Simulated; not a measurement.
# What biaxial strain −2.78 %, plane normal [110], relaxed out of plane does to PbTiO3

Consider PbTiO$_{3}$ in the cubic perovskite structure (space group Pm-3m, No. 221; a = 3.920 Å). Axes: x, y, z lie along the cube axes.

Modification: biaxial strain −2.78 %, plane normal [110], relaxed out of plane (Cartesian); in-plane vectors clamped, the third vector and the atoms free.

Calculations: PBEsol/PAW, no SOC, earlier PAW set. Settings: 9×9×9 k-points, 0.05 eV Fermi–Dirac smearing.

```csv
quantity,base,changed,shift
space group,Pm-3m (No. 221),Cmmm (No. 65),–
energy relative to the base (free energy F),0 meV/atom,+22 meV/atom,+22 meV/atom
"pressure (mean of the normal stresses, compression positive)",0.00 GPa,7.31 GPa,+7.31 GPa
band gap,1.58 eV,1.30 eV,-0.28 eV
gap character,–,direct at Z,–
"valley order (the lowest conduction-band minima on the path, energy above the VBM, named in the base's zone)","Γ 1.58 eV; a point along ⟨100⟩, about 0.1 Å⁻¹ from Γ 1.58 eV; X along ⟨100⟩ 1.58 eV; a point along ⟨111⟩, about 0.7 Å⁻¹ from Γ 2.61 eV",X along [001] 1.30 eV; Γ 1.40 eV; X along [100] 1.42 eV,–
out-of-plane strain,–,+2.24 %,–
ratio −ε⊥/ε∥,–,0.81,–
mean in-plane stress (compression positive),–,+11.0 GPa,–
```

With Pb present, leaving out spin-orbit coupling can change the band edges. No phonon test of stability was made. The final runs are not spin-polarised. Many cubic perovskites are stable only at high temperature; tilts and polar distortions were not tested. This is not the structure that PbTiO3 has at room temperature and ambient pressure. k-point labels follow each cell's own Brillouin zone.
